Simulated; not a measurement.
Start of a relaxation of (Zr,Ta)N alloy cell TaZrN2 (rock salt start), prepared with a machine-learned potential:

```xyz
16
Lattice="0.0000 4.5093 4.5093 4.5093 0.0000 4.5093 4.5093 4.5093 0.0000" Properties=species:S:1:pos:R:3 pbc="T T T"
Zr     0.0000     0.0000     0.0000
Zr     2.2546     2.2546     0.0000
Zr     2.2546     0.0000     2.2546
Ta     4.5093     2.2546     2.2546
Zr     0.0000     2.2546     2.2546
Ta     2.2546     4.5093     2.2546
Ta     2.2546     2.2546     4.5093
Ta     4.5093     4.5093     4.5093
N      2.2856     2.2856     2.2856
N      4.4783     4.4783     2.2856
N      4.4783     2.2856     4.4783
N      6.7329     4.5402     4.5402
N      2.2856     4.4783     4.4783
N      4.5402     6.7329     4.5402
N      4.5402     4.5402     6.7329
N      6.7329     6.7329     6.7329
```

Level of theory: PBE (plane waves to 420 eV, PAW). No spin–orbit coupling; the runs are not spin-polarised. Its k-point mesh 5×5×5, Fermi–Dirac width 0.05 eV.

Held fixed: nothing of the cell; free forces relaxed under 0.03 eV/Å.

**Question.** What does it relax into, and how much energy is released?

**Answer.** The energy falls by 0.019 eV, and the end has space group Fd-3m, which the start had and the run cannot lower.

```xyz
16
Lattice="0.0000 4.4985 4.4985 4.4985 0.0000 4.4985 4.4985 4.4985 0.0000" Properties=species:S:1:pos:R:3 pbc="T T T"
Zr     0.0000     0.0000     0.0000
Zr     2.2493     2.2493     0.0000
Zr     2.2493     0.0000     2.2493
Ta     4.4985     2.2493     2.2493
Zr     0.0000     2.2493     2.2493
Ta     2.2493     4.4985     2.2493
Ta     2.2493     2.2493     4.4985
Ta     4.4985     4.4985     4.4985
N      2.2882     2.2882     2.2882
N      4.4596     4.4596     2.2882
N      4.4596     2.2882     4.4596
N      6.7088     4.5375     4.5375
N      2.2882     4.4596     4.4596
N      4.5375     6.7088     4.5375
N      4.5375     4.5375     6.7088
N      6.7088     6.7088     6.7088
```
